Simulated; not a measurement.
**PbS, pressure series**

Start from PbS in the rock salt structure (space group Fm-3m, No. 225; a = 6.009 Å).

Cell and atoms are relaxed at each pressure.

Computed with PBE/PAW, no spin-orbit coupling.

Candidates:
(a) pressure 2.1 GPa
(b) pressure −2 GPa
(c) pressure 0.9 GPa
(d) pressure 4.5 GPa
(e) pressure −1 GPa

For the base:

- Band gap: 0.49 eV

Task: Order them by band gap, highest first.

Result: (b) pressure −2 GPa (0.62 eV), (e) pressure −1 GPa (0.56 eV), (c) pressure 0.9 GPa (0.44 eV), (a) pressure 2.1 GPa (0.36 eV), (d) pressure 4.5 GPa (0.22 eV)

Spin-orbit coupling, missing from the scalar runs, narrows the gap of PbS by an amount comparable with the gaps listed; with it, the band edges can invert under pressure and the order can change. Load acts through the strain it causes; cell and atoms are relaxed under it. Whether these cells are dynamically stable was not tested. The rock salt structure is kept throughout, though real PbS changes to an orthorhombic phase within a few GPa, so the value at 4.5 GPa is for compressed rock salt, not for the stable phase.
